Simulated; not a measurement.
YN, response to strain

Start from YN in the rock salt structure (space group Fm-3m, No. 225; a = 4.896 Å).

Strains are applied to the cell and any free atomic positions relax.

Level of theory: plane-wave PAW DFT at the r2SCAN level (unnamed code 500 eV), without spin-orbit coupling.

Notes on the quantities. energy relative to the base: free energy F.

| case | band gap | electron mass | width of the top valence band | energy relative to the base |
|---|---|---|---|---|
| base | 0.58 eV | 1.3 mₑ along k, 0.15 mₑ across (at X) | 2.28 eV | 0 meV/atom |
| isotropic strain −3.72 % | 0.36 eV | 1.2 mₑ along k, 0.10 mₑ across (at X) | ? | +109 meV/atom |
| isotropic strain +0.55 % | 0.61 eV | 1.3 mₑ along k, 0.15 mₑ across | 2.24 eV | ? |
| isotropic strain +0.86 % | 0.62 eV | 1.3 mₑ along k, 0.16 mₑ across (at X) | 2.21 eV | ? |

Fill in the withheld entries from the trend.


- isotropic strain −3.72 %, width of the top valence band: 2.63 eV
- isotropic strain +0.55 %, energy relative to the base: +2.1 meV/atom
- isotropic strain +0.86 %, energy relative to the base: +5.0 meV/atom

Masses are band curvatures over ±0.01 Å⁻¹ around the edge. Along k means along the line from Γ to the band edge. Whether these cells are dynamically stable was not tested.
